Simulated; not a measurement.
## Hypothetical diamond Hf, thickness series

Take Hf in the diamond structure (space group Fd-3m, No. 227; a = 6.376 Å; a hypothetical phase, not in the database extracts checked) as the base. Axes: x, y, z lie along the cube axes.

Free-standing slabs (2 atom(s) a layer) normal to [110] with 15 Å of vacuum; in-plane cell held at bulk, atoms relaxed. The slabs of 3, 4 and 5 layers rearrange and no longer have the diamond structure: in the 3-layer slab the middle atoms slide in the plane until they lie almost straight between outer atoms, the 4 layers merge into two dense, nearly flat planes, and in the 5-layer slab atoms move by up to 1.7 Å. Layer counts are those of the starting cut.

Computed with PBEsol, PAW, 420 eV (without spin-orbit coupling).

Notes on the quantities. layer's space group: with vacuum.

```csv
case,thickness between the outermost nuclei,shortest interatomic distance,layer's space group
base,–,2.761 Å,–
1 layer,–,2.901 Å,Pmma (No. 51)
2 layers,2.42 Å,2.689 Å,Pmna (No. 53)
3 layers,5.33 Å,2.671 Å,Pmma (No. 51)
4 layers,2.48 Å,2.742 Å,Pmna (No. 53)
5 layers,6.24 Å,2.591 Å,Pmma (No. 51)
```

No phonon test of stability was made. All final runs are without spin polarisation. Hf has a high density of states at the Fermi level and may be magnetic at this level.
